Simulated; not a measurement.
The parent structure is B (space group Cmce, No. 64; a = 2.925 Å, b = 5.306 Å, c = 3.249 Å), the dense α-Ga-type form known from high-pressure synthesis, without the B₁₂ icosahedra of ordinary boron.

Computed with PBEsol (PAW, no spin-orbit coupling).

One change was made to it. Results:

The density decreases by 0.02 g/cm³, from 2.85 g/cm³ to 2.83 g/cm³; the shortest interatomic distance grows by 0.004 Å to 1.762 Å; the band gap remains zero.

Q: Name the change that was made.
A) P = 3 GPa
B) P = −2 GPa
C) P = 5 GPa
D) P = 10 GPa
E) P = 7.5 GPa

A: B, P = −2 GPa. For comparison, the density in the other runs: P = 5 GPa gives 2.90 g/cm³; P = 3 GPa gives 2.88 g/cm³; P = 7.5 GPa gives 2.92 g/cm³; P = 10 GPa gives 2.95 g/cm³.

No symmetry-breaking start was tried, so stability is untested.
